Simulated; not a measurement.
**Computed paths: interstitial Na in wurtzite GaN, charge state +1**

System: interstitial Na in wurtzite GaN (charge state +1). Calculation: PBE, PAW (plane waves to 420 eV).

Settings: 72 host sites, the relaxed PBE lattice, one k-point at (0.125, 0.250, 0.250), smearing 0.01 eV, spin-restricted, no image-charge correction. Static, classical nuclei. The charge state is imposed; whether it is stable for some Fermi level was not computed. Sites that were not tried may lie lower.

Barriers: single points on a 2×2×2 k-point mesh shifted by half a step along c at the bands' geometries.

| Route | Start site over the lowest site run (eV) | Hop (Å) | Forward barrier (eV) | Backward barrier (eV) | Neighbours at the start | Neighbours at the saddle | Saddle order | Forward, on the band's own sampling (eV) |
|---|---|---|---|---|---|---|---|---|
| Na moves alone to another site | 0.00 | 3.22 | 1.70 | 1.70 | 3 Ga at 2.30, 3 Ga at 2.58; 3 N at 2.14, 3 N at 2.44 Å | Ga at 2.20, Ga at 2.50; N at 2.01, N at 2.24 Å | first order | 1.71 |
| Na moves alone to another site | 0.00 | 2.62 | 2.41 | 2.41 | 3 Ga at 2.30, 3 Ga at 2.58; 3 N at 2.14, 3 N at 2.44 Å | 3 Ga at 2.19; 2 N at 2.00, N at 2.00 Å | not checked, on a symmetry element | 2.40 |

Paths come from nudged elastic bands with a climbing image. Of the routes that converged and passed our checks, the lowest saddle point lies 1.70 eV above the lowest of the sites run (Na moves alone to another site); other sites, such as split forms, and other routes may lie lower. A band can be held on a symmetry element, so unchecked saddle points there may be too high.

The whole set of runs took about 7 core-hours (a rough figure).
